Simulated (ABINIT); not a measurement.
Input and output of a self-consistent single point for Zr3Sc (P6_3/mmc, 8 atoms in the cell) (ABINIT)

Method of the run: LDA (PW92), norm-conserving pseudopotentials (PseudoDojo nc-sr-04 LDA standard) (plane waves; ABINIT).

Input:

```
# Zr3Sc, PseudoDojo nc-sr-04 LDA standard
pp_dirpath "./"
pseudos "Zr.upf, Sc.upf"
acell 3*1.0 Angstrom
rprim
         6.5200200270   -0.0000000063    0.0000000000
        -3.2600100081    5.6465029797    0.0000000000
         0.0000000000    0.0000000000    5.1276700000
natom 8
ntypat 2
znucl 40 21
typat 1 1 1 1 1 1 2 2
xred
         0.1672500000    0.8327500000    0.2500000000
         0.8327500000    0.1672500000    0.7500000000
         0.3345000000    0.1672500000    0.7500000000
         0.6655000000    0.8327500000    0.2500000000
         0.1672500000    0.3345000000    0.2500000000
         0.8327500000    0.6655000000    0.7500000000
         0.3333333333    0.6666666667    0.7500000000
         0.6666666667    0.3333333333    0.2500000000
ecut 39
ixc 7
occopt 3
tsmear 0.00367493
nband 59
kptopt 1
ngkpt 3 3 4
nshiftk 1
shiftk 0 0 0
nstep 100
tolvrs 1.0e-10
prtwf 0
prtden 0
enunit 1
```

Log, with long lists cut:

```
 Symmetries : space group P6_3/m m c (#194); Bravais hP (primitive hexag.)

 -outvars: echo values of preprocessed input variables --------
            acell      1.8897261329E+00  1.8897261329E+00  1.8897261329E+00 Bohr
             ecut      3.90000000E+01 Hartree
           enunit           1
              ixc           7
         kptrlatt        3    0    0      0    3    0      0    0    4
          kptrlen      3.69631567E+01
            natom           8
            nband          59
            ngfft          72      72      60
             nkpt           9
            nstep         100
             nsym          24
           ntypat           2
           occopt           3
            rprim      6.5200200270E+00 -6.3000000000E-09  0.0000000000E+00
                      -3.2600100081E+00  5.6465029797E+00  0.0000000000E+00
                       0.0000000000E+00  0.0000000000E+00  5.1276700000E+00
          spgroup         194
           tolvrs      1.00000000E-10
           tsmear      3.67493000E-03 Hartree
            typat      1  1  1  1  1  1  2  2
             xred      1.6725000000E-01  8.3275000000E-01  2.5000000000E-01
                       8.3275000000E-01  1.6725000000E-01  7.5000000000E-01
                       3.3450000000E-01  1.6725000000E-01  7.5000000000E-01
                       6.6550000000E-01  8.3275000000E-01  2.5000000000E-01
                       1.6725000000E-01  3.3450000000E-01  2.5000000000E-01
                       8.3275000000E-01  6.6550000000E-01  7.5000000000E-01
                       3.3333333333E-01  6.6666666667E-01  7.5000000000E-01
                       6.6666666667E-01  3.3333333333E-01  2.5000000000E-01
            znucl       40.00000   21.00000

== DATASET  1 ==================================================================

 Exchange-correlation functional for the present dataset will be:
  LDA: Perdew-Wang 92 LSD fit to Ceperley-Alder data - ixc=7
 Citation for XC functional:
  J.P.Perdew and Y.Wang, PRB 45, 13244 (1992)

 Real(R)+Recip(G) space primitive vectors, cartesian coordinates (Bohr,Bohr^-1):
 R(1)= 12.3210522 -0.0000000  0.0000000  G(1)=  0.0811619  0.0468588  0.0000000
 R(2)= -6.1605261 10.6703442  0.0000000  G(2)=  0.0000000  0.0937177  0.0000000
 R(3)=  0.0000000  0.0000000  9.6898920  G(3)=  0.0000000  0.0000000  0.1032003
 Unit cell volume ucvol=  1.2739288E+03 bohr^3
 Angles (23,13,12)=  9.00000000E+01  9.00000000E+01  1.20000000E+02 degrees

 getcut: wavevector=  0.0000  0.0000  0.0000  ngfft=  72  72  60
         ecut(hartree)=     39.000   => boxcut(ratio)=   2.07868

12 -1012 2 -1 1584                            pspcod,pspxc,lmax,lloc,mmax
     nproj     2     2     2

12 -1012 2 -1 1622                            pspcod,pspxc,lmax,lloc,mmax
     nproj     2     2     2

   1.32138576E+04                                ecore*ucvol(ha*bohr**3)

_setup2: Arith. and geom. avg. npw (full set) are   14818.194   14818.188

--- !BeginCycle
solver: {iscf: 7, nstep: 100, nline: 4, wfoptalg: 0, }
tolerances: {tolvrs: 1.00E-10, }
...

     iter   Etot(hartree)      deltaE(h)  residm     vres2
 ETOT  1  -400.52172072903    -4.005E+02 7.223E-02 5.501E+02
 ETOT  2  -400.03831125341     4.834E-01 7.979E-03 7.783E+03
 ETOT  3  -400.82825502528    -7.899E-01 4.852E-03 2.902E+01
 ETOT  4  -400.83391893944    -5.664E-03 2.428E-03 8.879E-01
 ETOT  5  -400.83412840594    -2.095E-04 1.384E-03 1.854E+00
 ETOT  6  -400.83424512104    -1.167E-04 1.074E-03 7.418E-01
   [... 7 lines left out ...]
 ETOT 14  -400.83431872823    -6.603E-10 1.412E-04 6.871E-10
 ETOT 15  -400.83431872855    -3.199E-10 1.211E-04 4.195E-09
 ETOT 16  -400.83431872874    -1.870E-10 8.075E-05 3.821E-10
 ETOT 17  -400.83431872883    -9.112E-11 6.712E-05 9.909E-10
 ETOT 18  -400.83431872890    -6.474E-11 5.248E-05 1.559E-11

 At SCF step   18       vres2   =  1.56E-11 < tolvrs=  1.00E-10 =>converged.

 Cartesian components of stress tensor (hartree/bohr^3)
  sigma(1 1)=  2.42090299E-04  sigma(3 2)=  0.00000000E+00
  sigma(2 2)=  2.42090299E-04  sigma(3 1)=  0.00000000E+00
  sigma(3 3)=  2.09606984E-04  sigma(2 1)=  8.30919218E-14

 ----iterations are completed or convergence reached----

 reduced coordinates (array xred) for    8 atoms
       0.167250000000      0.832750000000      0.250000000000
       0.832750000000      0.167250000000      0.750000000000
       0.334500000000      0.167250000000      0.750000000000
       0.665500000000      0.832750000000      0.250000000000
       0.167250000000      0.334500000000      0.250000000000
       0.832750000000      0.665500000000      0.750000000000
       0.333333333333      0.666666666667      0.750000000000
       0.666666666667      0.333333333333      0.250000000000
 cartesian forces (eV/Angstrom) at end:
    1     -0.08019056581939     0.04629804486493    -0.00000000000000
    2      0.08019056581939    -0.04629804486494     0.00000000000000
    3     -0.08019056590886    -0.04629804471156     0.00000000000000
    4      0.08019056590886     0.04629804471156     0.00000000000000
    5     -0.00000000008947    -0.09259608957649    -0.00000000000000
    6      0.00000000008947     0.09259608957649    -0.00000000000000
    7      0.00000000000000    -0.00000000000000     0.00000000000000
    8      0.00000000000000     0.00000000000000     0.00000000000000
 frms,max,avg= 4.6298045E-02 9.2596090E-02   0.000E+00  0.000E+00  0.000E+00 e/A
 length scales=  1.889726132886  1.889726132886  1.889726132886 bohr
              =  1.000000000000  1.000000000000  1.000000000000 angstroms
 Fermi (or HOMO) energy (eV) =   9.46802   Average Vxc (eV)= -11.23320
 Eigenvalues (   eV  ) for nkpt=   9  k points:
 kpt#   1, nband= 59, wtk=  0.02778, kpt=  0.0000  0.0000  0.0000 (reduced coord)
 -39.25402  -39.23343  -39.06627  -39.00348  -39.00348  -38.98434  -38.95356  -38.95356
 -18.25961  -18.20865  -18.20518  -18.20518  -18.16921  -18.16921  -17.49354  -17.42819
 -17.32073  -17.26341  -17.26341  -17.19703  -17.19703  -17.19260  -17.19260  -17.05809
 -16.94568  -16.94568  -16.82981  -16.82981  -16.81483  -16.81135  -16.80208  -16.80208
   4.07323    6.85413    7.26049    7.28939    7.32868    7.32868    7.47283    7.47283
   7.49362    7.98164    7.98164    9.18496    9.18496    9.58935   10.07346   10.21766
  10.21766   10.24737   10.61700   10.61701   10.72499   10.78764   10.78789   10.90773
  11.11953   11.12437   11.27789
 prteigrs : prtvol=0 or 1, do not print more k-points.

--- !EnergyTerms
comment             : Components of total free energy in Hartree
kinetic             :  1.21863959868866E+02
hartree             :  6.21533062919030E+01
xc                  : -7.57804191082498E+01
Ewald energy        : -2.94409831360231E+02
psp_core            :  1.03725241658554E+01
local_psp           : -2.60745932501158E+02
non_local_psp       :  3.57199207437145E+01
internal            : -4.00826471899300E+02
'-kT*entropy'       : -7.84682959714200E-03
total_energy        : -4.00834318728897E+02
total_energy_eV     : -1.09072565111936E+04
band_energy         : -4.48461775906471E+01
...

-Cartesian components of stress tensor (GPa)         [Pressure= -6.8040E+00 GPa]
- sigma(1 1)=  7.12254129E+00  sigma(3 2)=  0.00000000E+00
- sigma(2 2)=  7.12254129E+00  sigma(3 1)=  0.00000000E+00
- sigma(3 3)=  6.16684934E+00  sigma(2 1)=  2.44464833E-09

 Calculation completed.
```

The run converged in 18 iterations.

The starting cell comes from a database of computed structures (which also holds hypothetical and non-ambient phases and stackings), without a prior relaxation at this level. With a pressure of about -7 GPa the cell is away from its equilibrium volume at this level.

Cost on one core of a shared machine: roughly 20 min.
